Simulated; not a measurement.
# bcc Ta: the defect Ta vacancy + W on the Ta site (V_Ta+W_Ta)

These are PBE, PAW (plane waves to 420 eV) values and carry that method's errors. Set-up: 54-site cell; 4×4×4 shifted k-points; start: the Ta site; Ta 2.87 Å away; no spin–orbit coupling; finite-size errors of tenths of an eV; the relaxation kept the symmetry of the starting site; relaxed from one start, so a lower configuration may exist.

Neighbours after relaxation, in Å: of the emptied site: Ta 2.69, Ta 2.69, Ta 2.69, Ta 2.72, Ta 2.72, Ta 2.72, Ta 2.75; of the W atom: Ta 2.80, Ta 2.80, Ta 2.80, Ta 2.84, Ta 2.84, Ta 2.84, Ta 2.85.

Formation energies E_f are those of the neutral cell. Chemical conditions: host crystal and elements as references (Δμ(Ta) = 0.00 eV, Δμ(W) = 0.00 eV; W taken from its element, since no compound that bounds it was computed at this level; only phases computed here count, gases as isolated molecules at 0 K). Reference phases: Ta: bcc Ta, W: bcc W.

The name describes the start; the neighbours show where the atoms ended.

```
charge         moment (μB)  point group  largest move off a lattice site (Å)  E_f, host crystal and elements as references (eV)
------  ------------------  -----------  -----------------------------------  -------------------------------------------------
0       not spin-polarised          C3v                                 0.18                                               3.04
```

Point groups are those of the whole cell at tolerances of 0.03 and 0.1 Å ("near" where only the looser one holds); none is given for unsettled states.

All states together cost around 70 core-minutes (rough).
